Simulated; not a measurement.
DFT, PBE, plane waves, the program's default PAW files: Co (from the phase in space group 225, mp-102), 1 atom, spin-polarised from a ferromagnetic start (3 μB on Co). Basis and mesh were picked for this test and aren't claimed converged.

```
Property                                                          Result
---------------------------------------  -------------------------------
cell                                     2.48, 2.48, 2.48 Å; 60, 60, 60°
task                                                        single point
k mesh                                                          12×12×12
hamiltonian.xc                                                       pbe
kind of files                                                        paw
scf.occupations.method                                       fermi_dirac
scf.occupations.width                                             0.1 eV
output.forces                                                       true
magnetization.spin_polarized                                        true
binding of workers (--pin)                                           off
k-point pools (--kpoint-pools)                                         1
memory maximum (--max-ram)                                          8GiB
accuracy                                                medium (default)
basis.precision                                           auto (default)
basis.xc_grid                                                2 (default)
scf.mixing.algorithm                                      auto (default)
scf.mixing.preconditioner                                 auto (default)
scf.convergence.dr2_threshold                            1e-07 (default)
scf.lower_state_search                                   light (default)
k-points after symmetry (for each spin)                               72
bands at the start                                                    14
electrons                                                             17
plane waves at Γ                                                     181
cutoff (eV)                                                          420
FFT grid                                                        18×18×18
symmetry operations                                                   48
```

One run each.

All on 4 threads. Base settings, kept where nothing else is said: scf.eigensolver.kind = auto (default), scf.eigensolver.mixed_precision = false (default), scf.eigensolver.cushion = auto (default), scf.eigensolver.full_accuracy = false (default), scf.algorithm = auto (default) (scf.eigensolver.max_subspace_factor, scf.eigensolver.real_solve not set). The settings tried:
- scf.eigensolver.kind = davidson, scf.eigensolver.cushion = true
- scf.eigensolver.mixed_precision = true
- scf.eigensolver.kind = davidson
- scf.eigensolver.kind = davidson, scf.eigensolver.mixed_precision = true
- the base settings
- scf.eigensolver.kind = davidson, scf.eigensolver.max_subspace_factor = 2
- scf.algorithm = direct_min
- scf.eigensolver.kind = davidson, scf.eigensolver.max_subspace_factor = 6
- scf.eigensolver.full_accuracy = true
- scf.algorithm = density_mixing
- scf.eigensolver.real_solve = false

Question: Which settings need the fewest applications of H to a band, which the most, and do any fail to converge?

Answer: Fewest applications of H to a band, with those close behind: scf.eigensolver.real_solve = false (41044); the base settings (42028); scf.algorithm = density_mixing (42028). Most among those that reach the base run's result: scf.algorithm = direct_min (180662). All converged.

```json
[
 {"setting": "scf.eigensolver.real_solve = false", "applications of H to a band": "41044", "SCF iterations (all cycles of the run, searches included)": "8", "end": "converged"},
 {"setting": "the base settings", "applications of H to a band": "42028", "SCF iterations (all cycles of the run, searches included)": "8", "end": "converged"},
 {"setting": "scf.algorithm = density_mixing", "applications of H to a band": "42028", "SCF iterations (all cycles of the run, searches included)": "8", "end": "converged"},
 {"setting": "scf.eigensolver.kind = davidson", "applications of H to a band": "56202", "SCF iterations (all cycles of the run, searches included)": "9", "end": "converged"},
 {"setting": "scf.eigensolver.kind = davidson, scf.eigensolver.max_subspace_factor = 6", "applications of H to a band": "56202", "SCF iterations (all cycles of the run, searches included)": "9", "end": "converged"},
 {"setting": "scf.eigensolver.kind = davidson, scf.eigensolver.max_subspace_factor = 2", "applications of H to a band": "57796", "SCF iterations (all cycles of the run, searches included)": "9", "end": "converged"},
 {"setting": "scf.eigensolver.kind = davidson, scf.eigensolver.cushion = true", "applications of H to a band": "61556", "SCF iterations (all cycles of the run, searches included)": "9", "end": "converged"},
 {"setting": "scf.eigensolver.kind = davidson, scf.eigensolver.mixed_precision = true", "applications of H to a band": "66573", "SCF iterations (all cycles of the run, searches included)": "9", "end": "converged"},
 {"setting": "scf.eigensolver.mixed_precision = true", "applications of H to a band": "66573", "SCF iterations (all cycles of the run, searches included)": "9", "end": "converged"},
 {"setting": "scf.eigensolver.full_accuracy = true", "applications of H to a band": "83613", "SCF iterations (all cycles of the run, searches included)": "8", "end": "converged"},
 {"setting": "scf.algorithm = direct_min", "applications of H to a band": "180662", "SCF iterations (all cycles of the run, searches included)": "8", "end": "converged"}
]
```

An iteration's cost differs between solvers, so these counts don't give the time.

Keys are those of the program.
